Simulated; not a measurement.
The structure below was relaxed with plane-wave PAW DFT at the PBEsol level (unnamed code 420 eV), no spin-orbit coupling.

```
CELL_PARAMETERS angstrom
      4.27669     0.00000     0.00000
     -2.13835     3.70372     0.00000
      0.00000     0.00000     2.74689
ATOMIC_POSITIONS crystal
  Ti 0.00000 0.00000 0.00000
  Rh 0.33333 0.66667 0.50000
  Rh 0.66667 0.33333 0.50000
```

Find the space group and the Wyckoff positions.

Space group P6/mmm (No. 191); a = 4.2767 Å, b = 4.2767 Å, c = 2.7469 Å, α = 90.00°, β = 90.00°, γ = 120.00°

```csv
atom,site,symmetry,x,y,z
Ti,1a,6/mmm,0.0000,0.0000,0.0000
Rh,2d,-6m2,0.3333,0.6667,0.5000
```

Describe the coordination.

The crystal has 3 atoms in its conventional cell. Conventional cell: a = b = 4.277 Å, c = 2.747 Å, α = β = 90.00°, γ = 120.00°. Ti sees 2 Ti at 2.747 Å and 12 Rh at 2.825 Å. Rh has 3 Rh at 2.469 Å and 2 Rh at 2.747 Å and 6 Ti at 2.825 Å. (Neighbours: up to the widest gap in distance over summed covalent radii, below 1.35, at either atom.)

A substituted structure can be a hypothetical phase: it was relaxed in the symmetry of its start and not tested for stability. Run without spin polarisation: TiRh2.
